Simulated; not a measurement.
Adsorption energy and surface dipole of NH3 on the 1x1 (0001) surface of hexagonal WC (cut with top plane W), one in a 2x2 cell, started at the site 'bridge W-W (span 2.9 Å)', worked from the runs' numbers; total energies count from the potentials' own zero.

Calculation: PBE (plane waves to 420 eV, PAW).

Set-up: 32 atoms, 8.4 Å thick at the start under the adsorbate (thin: gaps and levels are the slab's own); mesh 6x6x1; 0.1 eV smearing; dipole correction on; 12 atoms held, the rest relaxed; no spin, no spin-orbit, no U, no dispersion correction. At the end it has left the bridge and sits atop one W atom, bonded through N (W-N 2.30 Å). In PBE it is, or lies within 0.03 eV of, the lowest of the starts that converged.

```tsv
quantity	value
slab with the adsorbate	-169593.187 eV
clean slab, same cell and mesh	-169159.634 eV
reference, NH3(g)	-432.637 eV
area of the cell	29.58 Å²
change of the step from the bottom to the top vacuum level	-2.183 eV
```

Q: What is the adsorption energy against this reference?

A: E(slab + adsorbate) − E(slab) − E(reference) = -0.92 eV, so in this state the adsorbate is more stable than in the reference, at a coverage of 3.38 a nm².

Q: What dipole does adsorption add to the slab along the outward normal (Helmholtz relation, ε₀ = 0.005526 e/(V·Å))?

A: p = −ε₀·A·ΔV = 0.357 e·Å = 1.71 D; its positive end points to the vacuum, which lowers the vacuum level.
